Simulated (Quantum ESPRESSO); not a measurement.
**Variants of one calculation on a (001) slab of SiNi2 (cut from a parent of space group no. 62; 12 atoms in the cell)**

```
Ni2Si
1.0
    3.67478     0.00000     0.00000
    0.00000     4.89867     0.00000
    0.00000     0.00000    22.40340
Si Ni
4 8
Cartesian
  0.91869   1.42453  10.24481
  2.75608   3.47414   8.65755
  2.75608   1.02480  13.74585
  0.91869   3.87387  12.15859
  0.91869   2.24301   8.00001
  2.75608   2.65567  10.90235
  2.75608   0.20633  11.50105
  0.91869   4.69234  14.40339
  0.91869   1.61093  12.52894
  2.75608   3.28775  13.37550
  2.75608   0.83841   9.02790
  0.91869   4.06027   9.87446
```

Base run A: PBE, PSlibrary PAW (PBE) pseudopotentials in Quantum ESPRESSO, self-consistent single point.

Its settings: ecutwfc = 50 Ry; ecutrho = 300 Ry; occupations = smearing; smearing = mp; degauss = 0.0036749 Ry; potentials = {Si: Si.pbe-n-kjpaw_psl.1.0.0.UPF, Ni: Ni.pbe-n-kjpaw_psl.1.0.0.UPF}; K_POINTS = automatic 7 6 1 0 0 0; conv_thr = 1e-11 Ry; mixing_beta = 0.4.

The starting cell comes from a database of computed structures (which also holds hypothetical and non-ambient phases and stackings), without a prior relaxation at this level. The slab is cut from that crystal, and its faces are unrelaxed. Its lattice was rescaled in the plane by a random factor within 2.5 % of one. Spin polarisation is off.

ΔF is the free energy per atom less that of run A. A dash stands where there is no value to compare (another energy zero or no entropy term, no result, no spin, no clean gap, or a mesh too coarse for one). Total energies depend on the potentials, the functional and any Hubbard or dispersion term, so they are compared only between runs that share all of them.

Runs D sample the zone with one or two k-points, far too few for so small a cell.

Runs:
- B: lattice scaled in the plane by 0.985; ecutwfc: 50 Ry → 30 Ry; ecutrho: 300 Ry → 180 Ry
- C: nbnd: default → 50
- D: K_POINTS: automatic 7 6 1 0 0 0 → automatic 1 1 1 0 0 0
- E: K_POINTS: automatic 7 6 1 0 0 0 → automatic 12 9 1 1 1 0
- F: input_dft: default → vdw-df2 [vdW-DF2]
- G: vdw_corr: default → grimme-d3; dftd3_version: default → 4; dftd3_threebody: default → false [PBE-D3(BJ)]
- H: vacuum of 16.4 angstrom (first run: 16 Å); assume_isolated: default → 2D
- I: mixing_beta: 0.4 → 0.2; mixing_mode: default → local-TF

| run | ΔF (meV/atom) | largest force (eV/Å) | k-points |
|---|---|---|---|
| A | 0.00 | 0.985 | 16 |
| B | 92.5 | 1.170 | 16 |
| C | 0.00 | 0.985 | 16 |
| D | 262.6 | 1.279 | 1 |
| E | 0.24 | 0.985 | 30 |
| F | – | 1.311 | 16 |
| G | – | 0.864 | 16 |
| H | 0.15 | 0.984 | 16 |
| I | 0.00 | 0.985 | 16 |

Run G against A: The largest force goes from 0.985 to 0.864 eV/Å.

Run D against A: The free energy rises by 263 meV/atom and the largest force goes from 0.985 to 1.279 eV/Å.
